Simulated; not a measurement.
**Cd(S,Se): Cd$_{8}$S$_{3}$Se$_{5}$**

A 16-atom cell of Cd(S,Se) started in the wurtzite structure, site fractions S 0.375, Se 0.625, short-range order -0.07 among the nearest mixed sites of the first mixed sublattice (0 is random, a negative value favours unlike neighbours), space group P1 at the end.

The mixing enthalpy is taken against the end members in the wurtzite type, relaxed in the same cell and mesh.

Values marked by level come from PBE (plane waves to 420 eV, PAW); PBE with spin-orbit coupling (plane waves to 420 eV, PAW). Geometries and values that name no level are of the first. Values not marked SOC have no spin–orbit coupling; PBE gaps are too small against experiment. Its k-point mesh 3×4×4, Fermi–Dirac width 0.01 eV.

| Property | Result |
|---|---|
| volume per atom | 28.28 Å³ |
| Cd–Se bonds (within 1.22 times the sum of covalent radii) | 2.677 Å on average, from 2.663 to 2.687 (20) |
| Cd–S bonds (within 1.22 times the sum of covalent radii) | 2.578 Å on average, from 2.570 to 2.585 (12) |
| mixing enthalpy per site of the mixed sublattice | 7 meV |
| departure of the mean lattice parameter from Vegard's line | under 0.15 %, inside the noise of the relaxations |
| PBE gap over the mesh and listed points off it | 0.73 eV |
| PBE+SOC gap over the mesh and listed points off it | 0.64 eV |
| gap bowing from this cell (PBE) | 0.1 eV |

```
CELL_PARAMETERS angstrom
      8.62769     0.00033    -0.00003
      0.00029     7.46377    -0.00056
     -0.00003    -0.00053     7.02765
ATOMIC_POSITIONS crystal
  Cd 0.00132 0.33147 0.99458
  Cd 0.49918 0.34442 0.01081
  Cd 0.25843 0.82889 0.01137
  Cd 0.74140 0.82857 0.99540
  Cd 0.25873 0.16018 0.49345
  Cd 0.74158 0.17443 0.49398
  Cd 0.49370 0.66117 0.50978
  Cd 0.00821 0.67397 0.49395
  Se 0.00332 0.33280 0.37534
  S  0.49688 0.33828 0.37730
  S  0.25626 0.83194 0.37791
  Se 0.74527 0.83222 0.37688
  Se 0.25593 0.16347 0.87536
  Se 0.74468 0.16851 0.87463
  S  0.49743 0.66504 0.87761
  Se 0.00252 0.67070 0.87542
```
